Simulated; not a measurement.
## Effect of C → Pb on WC

Take WC (space group P-6m2, No. 187; a = 2.898 Å, c = 2.828 Å) as the base.

It is then changed as follows: Pb takes the place of C on all its sites; the structure is relaxed again.

Method: PBEsol/PAW, without spin-orbit coupling. Settings: 17×17×11 k-points, 0.05 eV Fermi–Dirac smearing, for the changed cell.

The density goes up by 0.85 g/cm³ (15.81 g/cm³ → 16.66 g/cm³) and the lattice parameter a rises by 0.2795 Å to 3.178 Å. The c/a ratio increases by 0.4265 to 1.402 and the space group is still P-6m2 (No. 187). The shortest interatomic distance increases by 0.695 Å, from 2.191 Å to 2.886 Å and the band gap stays zero.

Cost of the whole job for the changed cell (relaxation, final SCF and bands): about 4 core-minutes (a rough figure).

No phonon test of stability was made. As relaxed here, PbW is a hypothetical phase, not in the database extracts checked. The final runs are not spin-polarised. PbW changed shape or symmetry markedly on relaxing and may have left the parent's structure type. PbW has a high density of states at the Fermi level and may be magnetic at this level.
